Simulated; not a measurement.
Strongest site found for several adsorbates on rock-salt ZrN (100) (N + Zr on top).

Host crystal: rock-salt ZrN, a metal or without a clear band gap (PBE).

Method: PBE (plane waves to 420 eV, PAW).

Counted are starts at which the adsorbate stayed whole and on top. Thin slabs; no dispersion, zero-point or thermal terms; energies are against an atom in the adsorbate's own bulk metal, so a positive value means weaker binding than in that metal, not that a free atom wouldn't bind.

| adsorbate, area an adsorbate | reference | bonded to | E_ads (eV) | shortest bond to the host (Å) |
|---|---|---|---|---|
| Sc, 42 Å² | an atom of hcp Sc | N + 4 Zr | 1.31 | (withheld) |
| Mg, 42 Å² | an atom of hcp Mg | N + 4 Zr | (withheld) | 2.27 |
| Y, 42 Å² | an atom of hcp Y | N + 4 Zr | 1.31 | 2.24 |
| Al, 42 Å² | an atom of fcc Al | N + 4 Zr | 0.42 | 1.98 |

Problem. Complete the blanks.

Solution. 
- Sc, 42 Å², shortest bond to the host (Å): 2.06
- Mg, 42 Å², E_ads (eV): 0.72
